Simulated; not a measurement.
**A constructed model of the (111)B surface of zinc-blende CdTe, Te-terminated, 2x2 Si adatom at T4 (bottom of the slab: 2 H on 4 bottom sites)**

Level of theory: PBE (plane waves to 420 eV, PAW).

Model: 35-atom slab, 15.9 Å thick at the start with caps and adatoms, 3x3x1 mesh, Fermi-Dirac 0.025 eV, dipole correction, 8 atoms held, the rest relaxed; held to the start's symmetry, so lower structures may exist; no spin, no spin-orbit, no U. It is one candidate, not shown to be the stable structure of the face.

gap of the slab on its k-mesh: 1.07 eV
highest filled level below the top vacuum level: 5.33 eV
energy released by relaxation: 2.09 eV
cost: very roughly 24 core-minutes
